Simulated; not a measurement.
Consider PbO$_{2}$ (space group Pnma, No. 62; a = 8.126 Å, b = 3.504 Å, c = 5.641 Å; a cell from a computed database, its experimental status unchecked).

Calculations: PBEsol, PAW, 420 eV (no spin-orbit coupling).

Before the change:

| Item | Value |
|---|---|
| Pressure | 0.0 GPa |

It is then changed as follows: every lattice vector is stretched by 0.37 %, atoms relaxed at fixed cell.

Q: What does the calculation give for the energy relative to the base, largest internal atomic displacement and pressure after the change?

A: The energy rises by 0.5 meV/atom; the largest internal atomic displacement is 0.020 Å; the pressure (mean of the normal stresses, compression positive) goes from zero to -1.1 GPa.

The cells carry an imposed strain or load. Whether these cells are dynamically stable was not tested. All final runs are without spin polarisation.
